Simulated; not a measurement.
We look at the energy of configuration A over configuration B. The value is E(A) − E(B).

Cell A: a supercell of 72 sites of SiC (4H, P6₃mc) with Sc on a Si site (4 C at 2.12–2.15 Å); an odd number of electrons; spin state with PBE: net moment 1.0 μB a cell, k-point mesh 3×3×2.
```xyz
72
Lattice="9.2824 0.0000 0.0000 -4.6412 8.0388 0.0000 0.0000 0.0000 10.1293" Properties=species:S:1:pos:R:3 pbc="T T T"
Si     1.5460     0.8938     9.4937
Si    -0.0015     1.7872     4.4344
Si     0.0090     0.0190     6.9556
Si    -0.0004     0.0083     1.9059
C      1.5448     0.8945     7.5903
C     -0.0037     1.7885     2.5368
C     -0.0027    -0.0008     5.0607
C      0.0018     0.0155     0.0179
Si    -0.0005     3.5725     9.5048
Si    -1.5471     4.4643     4.4344
Si    -1.5471     2.6796     6.9684
Si    -1.5471     2.6796     1.9057
C      0.0007     3.5732     7.5973
C     -1.5471     4.4618     2.5368
C     -1.5471     2.6796     5.0735
C     -1.5471     2.6796     0.0057
Si    -1.5471     6.2511     9.4937
Si    -3.0945     7.1454     4.4321
Si    -3.0731     5.3575     6.9556
Si    -3.0871     5.3547     1.9059
C     -1.5471     6.2497     7.5903
C     -3.0944     7.1454     2.5273
C     -3.0962     5.3572     5.0607
C     -3.0798     5.3530     0.0179
Si     4.6423     0.8938     9.4937
Si     3.0941     1.7868     4.4321
Si     3.0941     0.0000     6.9621
Si     3.0941     0.0000     1.8999
C      4.6435     0.8945     7.5903
C      3.0941     1.7867     2.5273
C      3.0941     0.0000     5.0665
C      3.0941     0.0000    -0.0042
Si     3.0941     3.5232     9.5201
Si     1.5566     4.4715     4.4096
Si     1.5351     2.6623     6.9556
Si     1.5396     2.6758     1.9059
C      3.0941     3.3302     7.6769
C      1.5368     4.4601     2.5026
C      1.5464     2.6824     5.0607
C      1.5345     2.6703     0.0179
Si     1.5041     6.2772     9.5201
Si     0.0003     7.1454     4.4321
Si    -0.0210     5.3575     6.9556
Si    -0.0070     5.3547     1.9059
C      1.3370     6.3737     7.6769
C      0.0003     7.1454     2.5273
C      0.0021     5.3572     5.0607
C     -0.0143     5.3530     0.0179
Si     7.7353     0.8938     9.5048
Si     6.1897     1.7872     4.4344
Si     6.1792     0.0190     6.9556
Si     6.1886     0.0083     1.9059
C      7.7353     0.8924     7.5973
C      6.1919     1.7885     2.5368
C      6.1910    -0.0008     5.0607
C      6.1865     0.0155     0.0179
Si     6.1887     3.5725     9.5048
Si     4.6317     4.4715     4.4096
Si     4.6531     2.6623     6.9556
Si     4.6486     2.6758     1.9059
C      6.1876     3.5732     7.5973
C      4.6514     4.4601     2.5026
C      4.6418     2.6824     5.0607
C      4.6537     2.6703     0.0179
Si     4.6842     6.2772     9.5201
Si     3.0941     7.1346     4.4096
Sc     3.0941     5.3592     7.0791
Si     3.0941     5.3592     1.8936
C      4.8512     6.3737     7.6769
C      3.0941     7.1574     2.5026
C      3.0941     5.3592     4.9298
C      3.0941     5.3592    -0.0453
```

Cell B: a supercell of 72 sites of SiC (4H, P6₃mc) with Sc on a Si site (4 C at 2.11–2.12 Å); an odd number of electrons; spin state with PBE: net moment 1.0 μB a cell, k-point mesh 3×3×2.
```yaml
crystal:
  lattice:
    - [9.28236, 0.00000, 0.00000]
    - [-4.64118, 8.03876, 0.00000]
    - [0.00000, 0.00000, 10.12934]
  atoms:
    - { symbol: Si, position: [0.22137, 0.10941, 0.93855] }
    - { symbol: Si, position: [0.10933, 0.22007, 0.43731] }
    - { symbol: Si, position: [0.00021, 0.99979, 0.68802] }
    - { symbol: Si, position: [0.99992, 0.00008, 0.18819] }
    - { symbol: C, position: [0.22067, 0.10801, 0.75230] }
    - { symbol: C, position: [0.11140, 0.22237, 0.24944] }
    - { symbol: C, position: [0.00003, 0.99997, 0.50072] }
    - { symbol: C, position: [0.99986, 0.00014, 0.00138] }
    - { symbol: Si, position: [0.22207, 0.44437, 0.93740] }
    - { symbol: Si, position: [0.10933, 0.55592, 0.43731] }
    - { symbol: Si, position: [0.99997, 0.33332, 0.68742] }
    - { symbol: Si, position: [0.00013, 0.33340, 0.18783] }
    - { symbol: C, position: [0.22196, 0.44431, 0.74934] }
    - { symbol: C, position: [0.11140, 0.55569, 0.24944] }
    - { symbol: C, position: [0.99989, 0.33328, 0.50000] }
    - { symbol: C, position: [0.00000, 0.33333, 0.00033] }
    - { symbol: Si, position: [0.22137, 0.77863, 0.93855] }
    - { symbol: Si, position: [0.11111, 0.88889, 0.43771] }
    - { symbol: Si, position: [0.00021, 0.66710, 0.68802] }
    - { symbol: Si, position: [0.99992, 0.66650, 0.18819] }
    - { symbol: C, position: [0.22067, 0.77933, 0.75230] }
    - { symbol: C, position: [0.11111, 0.88889, 0.24993] }
    - { symbol: C, position: [0.00003, 0.66672, 0.50072] }
    - { symbol: C, position: [0.99986, 0.66638, 0.00138] }
    - { symbol: Si, position: [0.55547, 0.11107, 0.93802] }
    - { symbol: Si, position: [0.44408, 0.22007, 0.43731] }
    - { symbol: Si, position: [0.33290, 0.99979, 0.68802] }
    - { symbol: Si, position: [0.33350, 0.00008, 0.18819] }
    - { symbol: C, position: [0.55545, 0.11106, 0.74971] }
    - { symbol: C, position: [0.44431, 0.22237, 0.24944] }
    - { symbol: C, position: [0.33328, 0.99997, 0.50072] }
    - { symbol: C, position: [0.33362, 0.00014, 0.00138] }
    - { symbol: Si, position: [0.55563, 0.44437, 0.93740] }
    - { symbol: Sc, position: [0.44444, 0.55556, 0.44098] }
    - { symbol: Si, position: [0.33153, 0.32973, 0.69056] }
    - { symbol: Si, position: [0.33354, 0.33375, 0.18484] }
    - { symbol: C, position: [0.55569, 0.44431, 0.74934] }
    - { symbol: C, position: [0.44444, 0.55556, 0.23267] }
    - { symbol: C, position: [0.31984, 0.30636, 0.50818] }
    - { symbol: C, position: [0.33228, 0.33124, 0.99770] }
    - { symbol: Si, position: [0.55563, 0.77793, 0.93740] }
    - { symbol: Si, position: [0.44408, 0.89067, 0.43731] }
    - { symbol: Si, position: [0.33153, 0.66847, 0.69056] }
    - { symbol: Si, position: [0.33354, 0.66646, 0.18484] }
    - { symbol: C, position: [0.55569, 0.77804, 0.74934] }
    - { symbol: C, position: [0.44431, 0.88860, 0.24944] }
    - { symbol: C, position: [0.31984, 0.68016, 0.50818] }
    - { symbol: C, position: [0.33228, 0.66772, 0.99770] }
    - { symbol: Si, position: [0.88893, 0.11107, 0.93802] }
    - { symbol: Si, position: [0.77778, 0.22222, 0.43721] }
    - { symbol: Si, position: [0.66668, 0.00003, 0.68742] }
    - { symbol: Si, position: [0.66660, 0.99987, 0.18783] }
    - { symbol: C, position: [0.88894, 0.11106, 0.74971] }
    - { symbol: C, position: [0.77778, 0.22222, 0.24947] }
    - { symbol: C, position: [0.66672, 0.00011, 0.50000] }
    - { symbol: C, position: [0.66667, 0.00000, 0.00033] }
    - { symbol: Si, position: [0.88893, 0.44453, 0.93802] }
    - { symbol: Si, position: [0.77993, 0.55592, 0.43731] }
    - { symbol: Si, position: [0.66668, 0.33332, 0.68742] }
    - { symbol: Si, position: [0.66660, 0.33340, 0.18783] }
    - { symbol: C, position: [0.88894, 0.44455, 0.74971] }
    - { symbol: C, position: [0.77763, 0.55569, 0.24944] }
    - { symbol: C, position: [0.66672, 0.33328, 0.50000] }
    - { symbol: C, position: [0.66667, 0.33333, 0.00033] }
    - { symbol: Si, position: [0.89059, 0.77863, 0.93855] }
    - { symbol: Si, position: [0.77993, 0.89067, 0.43731] }
    - { symbol: Si, position: [0.67027, 0.66847, 0.69056] }
    - { symbol: Si, position: [0.66625, 0.66646, 0.18484] }
    - { symbol: C, position: [0.89199, 0.77933, 0.75230] }
    - { symbol: C, position: [0.77763, 0.88860, 0.24944] }
    - { symbol: C, position: [0.69364, 0.68016, 0.50818] }
    - { symbol: C, position: [0.66876, 0.66772, 0.99770] }
```

All numbers come from an electronic-structure code, plane waves with PAW, the program's default PAW set, cutoff 420 eV, 500 eV for r2SCAN. The structures are at rest with PBE, within the held lattices; other levels are single points on them. HSE06 runs on coarser k-point meshes, mended by the PBE difference between the two meshes. Some cells are metallic or hold partly filled levels, where a hybrid on a coarse mesh is less sure. Neutral cells; Fermi-Dirac smearing of at most 0.05 eV in the solids, energies taken to zero width. The lattices are those relaxed with PBE, so at other levels the solids can be strained, which adds to the spread. Larger cells are relaxed from a start prepared with the learned potential CHGNet, on a coarser mesh till forces fall under 0.03 eV/Å, which some starts already meet. A dispersion term (D3(BJ), or D4 for r2SCAN) was computed beside these levels and is taken off wherever the name lacks it. The PAW files were made for PBE and serve at the other functionals too. Space groups of crystals are read within 0.01 Å. Nuclei at rest; no vibrational terms. Cells are local rest points, mostly with their start's symmetry. Spin states are those reached from the starting moments, not proven ground states. Values are for these cell sizes. Cell A has symmetry P3m1 within 0.02 Å and got no random move, so less symmetric positions, which may lie lower, weren't tried. Cell B has symmetry P3m1 within 0.02 Å and got no random move, so less symmetric positions, which may lie lower, weren't tried.

### Question
Estimate the value that PBE returns for this input.

### Answer
-0.25 eV for A less B, so A lies lower.

### Question
List the value at the remaining levels and say how far they part.

### Answer
```tsv
Functional	value (eV)	less PBE
r2SCAN	-0.28	-0.03
HSE06	-0.27	-0.02
```

The levels shown span only 0.03 eV, too little to tell them apart.
